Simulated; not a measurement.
# A computed series for TiSi2: response to strain

Base system: TiSi₂ (space group Cmcm, No. 63; a = 3.5459 Å, b = 13.5650 Å, c = 3.5797 Å). Axes: x, y, z lie along a, b, c of the conventional cell.

Strains are applied to the cell and any free atomic positions relax; under biaxial strain the out-of-plane vector relaxes too; under stress the whole cell relaxes.

Method: PBE (PAW; 420 eV plane waves; no spin-orbit coupling), earlier PAW set.

Notes on the quantities. pressure: mean of the normal stresses, compression positive.

```tsv
case	pressure	shortest interatomic distance
base	0.0 GPa	2.404 Å
biaxial strain −3.74 %, plane normal [001], relaxed out of plane	7.2 GPa	2.409 Å
biaxial strain +0.38 %, plane normal [001], relaxed out of plane	-0.6 GPa	2.404 Å
biaxial strain +2.28 %, plane normal [001], relaxed out of plane	-3.4 GPa	2.407 Å
biaxial strain +4.91 %, plane normal [001], relaxed out of plane	-6.6 GPa	2.414 Å
isotropic strain +3.27 %	-10.4 GPa	2.449 Å
uniaxial strain ε_xx = −1.94 %	?	?
tensor shear ε_yz = −1.16 %	0.1 GPa	2.385 Å
uniaxial stress, 5 GPa tension along z	–	2.420 Å
```

**Question.** Some entries are withheld; estimate them.

**Answer.** 
- uniaxial strain ε_xx = −1.94 %, pressure: 2.9 GPa
- uniaxial strain ε_xx = −1.94 %, shortest interatomic distance: 2.397 Å

Without a gap, meshes like the base's 14×14×13 leave anisotropic stresses uncertain by several tenths of a GPa, and small strain energies with them. Beyond what the load breaks, stability against distortions was not tested. The final runs are not spin-polarised.
